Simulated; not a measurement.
# Mg2BeN2 (model structure, started from the Ca2ZnN2 type, I4/mmm, No. 139, 5 atoms in the cell)

These are dielectric-dependent PBEsol hybrid (plane waves, PAW) values and carry that method's errors.

Run with plane-wave cutoff 460 eV, 10×10×10 k mesh, Fermi–Dirac smearing 0.01 eV, exact-exchange fraction 0.176 as found, scalar-relativistic PAW data made under PBE.

Cell (relaxed with PBEsol):

```yaml
crystal:
  lattice:
    - [-1.55576, 1.55576, 5.49036]
    - [1.55576, -1.55576, 5.49036]
    - [1.55576, 1.55576, -5.49036]
  atoms:
    - { symbol: Mg, position: [0.66409, 0.66409, 0.00000] }
    - { symbol: Mg, position: [0.33591, 0.33591, 0.00000] }
    - { symbol: Be, position: [0.00000, 0.00000, 0.00000] }
    - { symbol: N, position: [0.86052, 0.86052, 0.00000] }
    - { symbol: N, position: [0.13948, 0.13948, 0.00000] }
```

For Mg2BeN2 (model structure, started from the Ca2ZnN2 type, I4/mmm, No. 139, 5 atoms in the cell), the band gap is 2.09 eV (indirect) and the smallest direct gap on the k points sampled comes out as 2.78 eV.

Note: the relaxation could raise the start's symmetry but not lower it, so the cell can be a saddle point; cell and atoms aren't relaxed at this level (largest force component 0.21 eV/Å, pressure -2.0 GPa).

The computed numbers hold no vibrational or temperature effects.

Computing time: about 17 core-minutes (a rough figure).

A model structure was made by putting elements into a prototype or built by hand; it is no filed structure, need not be a known phase, and can be a saddle point held by its symmetry.
